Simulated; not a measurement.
# Step by step: energy of one form of Bi over another

Consider the energy of one form of Bi over another. The value is E(A) − E(B), in meV per atom.

A: Bi (diamond, Fd-3m), 2 atoms in the cell; this is a structure built by hand that this text hasn't matched to a measured one.
```yaml
crystal:
  lattice:
    - [0.00000, 3.64492, 3.64492]
    - [3.64492, 0.00000, 3.64492]
    - [3.64492, 3.64492, 0.00000]
  atoms:
    - { symbol: Bi, position: [0.75000, 0.75000, 0.75000] }
    - { symbol: Bi, position: [0.50000, 0.50000, 0.50000] }
```

B: Bi (R-3m), 2 atoms in the cell.
```
CELL_PARAMETERS angstrom
     -2.29012     3.96661     0.00000
     -4.58024     0.00000     0.00000
     -2.29012     1.32220     4.06729
ATOMIC_POSITIONS crystal
  Bi 0.76649 0.76649 0.70052
  Bi 0.23351 0.23351 0.29948
```

The program with PAW potentials; structures come from PBE relaxations, nuclei static, no net charge. The program runs with its default PAW set. Other levels take these structures. The lattices are those relaxed with PBE, so at other levels the solids can be strained, which adds to the spread. A dispersion term (D3(BJ), or D4 for r2SCAN) was computed beside these levels and is taken off wherever the name lacks it. The runs are scalar-relativistic, without spin-orbit coupling. No phonons were computed, so the higher form may be unstable once its symmetry is let go.

Total energies of the cells in eV, at zero smearing width. They compare only within one column; the weights balance every element.

```
cell             atoms  weight           PBE    PBE+D3(BJ)
---------------  -----  ------  ------------  ------------
A: Bi (diamond)      2      +1  -24792.71432  -24793.33867
B: Bi (R-3m)         2      −1  -24793.09830  -24793.96092
```

PBE: (-24792.71432) − (-24793.09830) = 0.384 eV; dividing by 2 atoms gives 192 meV/atom.

PBE+D3(BJ): (-24793.33867) − (-24793.96092) = 0.622 eV; dividing by 2 atoms gives 311 meV/atom.

What follows from the PBE value: Against the thermal energy at 300 K, k_BT = 25.9 meV, the difference of 192.0 meV per atom is 7.4 k_BT. To turn the order at 1000 K, where k_BT = 86.2 meV, the higher one would need 2.2 k_B per atom more entropy.
